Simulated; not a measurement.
Take Y in the hcp (Mg type) structure (space group P6_3/mmc, No. 194; a = 3.5994 Å, c = 5.5871 Å) as the base.

It is then changed as follows: every Y is replaced by Nd, then cell and atoms are relaxed.

Levels (PAW): PBEsol (420 eV, no SOC); r2SCAN (500 eV, no SOC).

The geometry is relaxed with PBEsol, to a = 3.470 Å and c = 5.357 Å (27.9 Å³ per atom). The 4f electrons are in the valence with no Hubbard U, so they can take too much part in the bonding; this volume is well below that of real Nd.

* **PBEsol pressure**: 0.3 GPa
* **PBEsol magnetic state**: ferromagnetic
* **PBEsol largest site moment**: 3.7 μB

With r2SCAN at the same geometry, the pressure increases by 7.8 GPa, from 0.3 GPa to 8.1 GPa; the magnetic state is still ferromagnetic; the largest site moment stays 3.7 μB.

Other magnetic orders were not ruled out. The f-shell occupation is the one the SCF found; it was not checked against other f-shell states. The other levels were not relaxed again; they use the same geometry. Swap products start from the parent's structure and symmetry; simple hcp Nd is a hypothetical phase here (Nd is double hcp at ambient conditions), and stability was not tested.
